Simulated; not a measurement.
B$_{6}$P (R-3m), PBEsol, rigid bands. Band gap 2.39 eV, N_c = 2.58e19 cm⁻³ and N_v = 2.50e20 cm⁻³ at 300 K, conductivity masses along z (a = (2.98, 1.72, 3.93) Å; b = (-2.98, 1.72, 3.93) Å; c = (0.00, -3.45, 3.93) Å) of 0.261 mₑ (electrons) and 0.495 mₑ (holes). Take k_BT = 0.02585 eV.

A film of it is 3 nm thick, with its normal along the direction named. Estimate the confinement energies in an infinite well.

ħ²π²/(2m t²) = 0.376 eV·nm²/(m/mₑ × t²) gives 160 meV for electrons and 84.4 meV for holes, so the gap would widen to about 2.63 eV. Finite barriers and nonparabolic bands lower this, and with several valleys or bands the heaviest mass along the normal sets the lowest level, not this average.

What built-in voltage has an abrupt junction with N_A = 1e16 and N_D = 1e17 cm⁻³, all dopants ionised?

V_bi = E_g/e − (k_BT/e) ln(N_c N_v/(N_A N_D)) = 2.39 − 0.02585 × 15.68 = 1.98 V, for the computed gap.

What thermal injection velocity √(2k_BT/πm) limits a ballistic channel along the direction named?

1.05e7 cm/s for electrons and 7.65e6 cm/s for holes, a ratio of √(m_h/m_e) = 1.38, for dilute carriers.

Rigid bands with the computed gap; masses take one relaxation time for all states. Spin-orbit coupling is left out; where it splits the top of the valence band, N_v and the p-type Seebeck coefficient come out somewhat high without it.

Computed structure with no diffraction record at hand here (it may be known, metastable or hypothetical): B6P (R-3m).
